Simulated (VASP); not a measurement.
BaTiO3: energy against volume

BaTiO3 (cubic perovskite, Pm-3m, 13.127 Å³/atom and stress up to 0.24 GPa in the relaxed cell, cube axes along x, y and z) under an equal strain ε along all three axes. PBE in VASP (plane waves, PAW), 600 eV, 8×8×8 Γ-centred mesh, Gaussian smearing 0.05 eV; ions are relaxed, or left where forces stay under 0.02 eV/Å, within the symmetry of each cell.

Here V stands for volume and E for E less E0.

| volume (Å³/atom) | E less E0 (meV/atom) | pressure (GPa) |
|---|---|---|
| 11.980 | ? | ? |
| 12.355 | 25.93 | 10.97 |
| 12.545 | 14.40 | 7.84 |
| 12.737 | 6.35 | 4.95 |
| 12.931 | 1.61 | 2.28 |
| 13.127 | 0.00 | -0.24 |
| 13.325 | 1.34 | -2.57 |
| 13.525 | 5.53 | -4.73 |
| 13.726 | 12.37 | -6.73 |
| 13.930 | 21.78 | -8.59 |

Question: Using the third-order Birch-Murnaghan form, a cubic in V^(-2/3), estimate the missing E at V = 11.980 from the other rows, showing the fit.

Answer: With u = V^(-2/3) - 0.180, the rows have u = 0.007113, 0.005219, 0.003353, 0.001515, -0.000297, -0.002081, -0.003840, -0.005564, -0.007271. Least squares gives E = 0.044 + 330.74·u + 460860·u² + 588001·u³. Residuals (row less fit): 0.005, -0.007, -0.006, 0.005, 0.014, -0.006, -0.006, 0.000, 0.002; standard error 0.009 (degrees of freedom: 5). Its minimum lies at u = -0.000359, so V0 = (0.179641)^(-3/2) = 13.13. There d²E/du² = 920500 and d³E/du³ = 3528000, so B0 = (4/9) × 13.13^(-7/3) × 920500 × 0.160218 = 161 GPa (the last factor turns the table's units into GPa). At the withheld row, u = 0.010998, so E = 0.044 + 330.74 × 0.010998 + 460860 × 0.010998² + 588001 × 0.010998³ = 60.207 meV/atom. The calculation gives 60.20 meV/atom, 0.007 meV/atom below the prediction (0.0 % of the range of E in the table). The row lies outside the fitted rows, so this is an extrapolation. From the scatter of the fitted rows alone, a prediction at this place has a standard error of 0.043 meV/atom, so the miss is 0.2 times that.

The primitive cell can neither tilt nor turn polar against its symmetry, as such crystals can under strain. Other structures, which can take over under pressure, weren't tried. The same form fitted to the pressure column gives B0' = 4.6. BaTiO3 is here the ideal cubic form; the compound distorts at low or room temperature. Rows are the converged runs of the series near zero and its far end; series whose fitted rows scatter by over a few per cent of the range, as at a crossing or softening among them, aren't shown in this form.
